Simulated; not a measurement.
Data:

```yaml
crystal:
  lattice:
    - [-3.42299, 3.42299, 4.17076]
    - [3.42299, -3.42299, 4.17076]
    - [3.42299, 3.42299, -4.17076]
  atoms:
    - { symbol: Ge, position: [0.50000, 0.50000, 0.00000] }
    - { symbol: Ag, position: [0.75000, 0.25000, 0.50000] }
    - { symbol: Ag, position: [0.25000, 0.75000, 0.50000] }
    - { symbol: S, position: [0.53408, 0.53408, 0.37909] }
    - { symbol: S, position: [0.46592, 0.84501, 0.00000] }
    - { symbol: S, position: [0.15499, 0.15499, 0.62091] }
    - { symbol: S, position: [0.84501, 0.46592, 0.00000] }
    - { symbol: Ba, position: [0.00000, 0.00000, 0.00000] }
```

No spin polarisation.

All numbers come from PBE (PAW; 420 eV plane waves; no spin-orbit coupling). Settings: 7×7×7 k-points, 0.05 eV Fermi–Dirac smearing.

What electron mass does the calculation give?

0.26 mₑ along z, 0.18 mₑ across (at Γ).

What width of the top valence band does the calculation give?

1.25 eV.

The levels and masses belong to the bands next to the band gap. The cells carry an imposed strain or load. Effective masses come from finite differences of ±0.01 Å⁻¹. Stability against distortions was not tested. The cell was made from BaAg₂GeS₄ (space group I-42m, No. 121) by this change: uniaxial strain ε_zz = +0.75 %.
